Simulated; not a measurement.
A 80-atom cell of extra hole seeded on O in bixbyite In2O3, charge +1, off equilibrium (a step of a relaxation). Level of theory: PBE, PAW (plane waves to 420 eV). Γ-point k-points, spin-polarised from a moment of 1 μB. The relaxation began from host sites, with small random moves.

```
80
Lattice="10.290 0.000 0.000 0.000 10.290 0.000 0.000 0.000 10.290" Properties=species:S:1:pos:R:3 pbc="T T T"
In     0.007     2.568     4.745
In    -0.002     2.575     9.950
In    -0.006     7.718     0.346
In     0.011     7.745     5.496
In     0.285    -0.015     7.745
In     0.353     5.175     2.558
In     2.581     0.363     5.157
In     2.583     2.594     2.559
In     2.564     2.534     7.747
In     2.558     4.815     0.018
In     2.556     5.500     5.148
In     2.584     7.723     2.582
In     2.582     7.722     7.724
In     2.586     9.928     0.007
In     4.805    -0.014     2.553
In     4.786     5.149     7.702
In     5.142     2.579     0.341
In     5.095     2.565     5.494
In     5.151     7.724     4.796
In     5.152     7.702     9.935
In     5.510    -0.019     7.721
In     5.496     5.146     2.577
In     7.705     0.344     0.015
In     7.681     2.578     2.563
In     7.707     2.582     7.700
In     7.708     4.807     5.162
In     7.716     5.502    -0.005
In     7.716     7.728     2.574
In     7.705     7.694     7.714
In     7.727     9.960     5.133
In     9.971    -0.009     2.573
In     9.949     5.114     7.719
O      1.064     1.575     6.365
O      1.133     3.577     1.224
O      1.133     6.741     3.936
O      1.125     8.724     9.072
O      1.231     1.108     3.542
O      1.218     4.018     8.688
O      1.209     6.296     6.746
O      1.225     9.139     1.582
O      1.606     1.213     9.182
O      1.594     3.933     3.995
O      1.595     6.377     1.136
O      1.584     9.093     6.284
O      3.558     1.208     1.141
O      3.548     3.938     6.288
O      3.548     6.348     9.149
O      3.544     9.122     4.027
O      3.941     1.085     6.743
O      3.947     4.022     1.581
O      3.942     6.290     3.561
O      3.947     9.148     8.701
O      3.989     1.583     3.925
O      3.949     3.529     9.050
O      4.002     6.745     6.338
O      4.016     8.681     1.203
O      6.285     1.597     9.083
O      6.281     3.552     3.960
O      6.286     6.741     1.207
O      6.305     8.696     6.343
O      6.335     1.143     1.586
O      6.338     4.005     6.728
O      6.346     6.264     8.691
O      6.353     9.160     3.553
O      6.725     1.210     6.280
O      6.730     3.951     1.130
O      6.744     6.352     4.007
O      6.753     9.076     9.151
O      8.693     1.236     4.001
O      8.689     3.913     9.163
O      8.717     6.359     6.287
O      8.707     9.090     1.143
O      9.090     1.141     8.722
O      9.133     3.961     3.590
O      9.075     6.286     1.587
O      9.076     9.167     6.741
O      9.157     1.597     1.217
O      9.166     3.539     6.346
O      9.164     6.729     9.072
O      9.155     8.713     3.932
```

Problem. Which atoms (counted from 1) feel the largest forces, and how much energy is released by the end of this relaxation?

Solution. 
```tsv
atom	Fx	Fy	Fz	size (eV/Å)
O74	-0.51	0.61	-0.53	0.96
O54	0.55	0.17	0.50	0.77
In5	0.61	0.19	-0.12	0.65
O48	0.19	-0.45	-0.25	0.55
In1	0.10	-0.18	0.48	0.52
In24	0.46	0.00	0.23	0.52
```
Relaxation lowers the energy by 0.25 eV.
